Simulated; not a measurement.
```xyz
9
Lattice="3.4374 0.0000 0.0000 -1.7187 2.9769 0.0000 0.0000 0.0000 34.2800" Properties=species:S:1:pos:R:3 pbc="T T T"
Se     1.7187     0.9923     8.6367
Ta     0.0000     1.9846    10.3236
Se     1.7187     0.9923    11.9953
Se     1.7187     0.9923    15.4627
Ta     0.0000     0.0000    17.1400
Se     1.7187     0.9923    18.8173
Se     1.7187     0.9923    22.2847
Ta     0.0000     1.9846    23.9564
Se     1.7187     0.9923    25.6433
```

All values below come from PBE+D3(BJ) (plane waves to 420 eV, PAW). No spin–orbit coupling; the runs are not spin-polarised. Its k-point mesh 15×15×1, Fermi–Dirac width 0.05 eV. A dipole correction is on.

**Question.** Name the layers and their stacking, and give its main results.

**Answer.** 3 layers of TaSe2, started at antiparallel, shifted by (1/3,2/3) (TaSe2 trigonal-prismatic (1H); facing Se atop Se, which symmetry holds and which is mostly a maximum against sliding).
* **step of the vacuum level across the stack (top less bottom)**: 0.00 eV
* **work functions of the lower and upper faces**: 5.40 and 5.40 eV
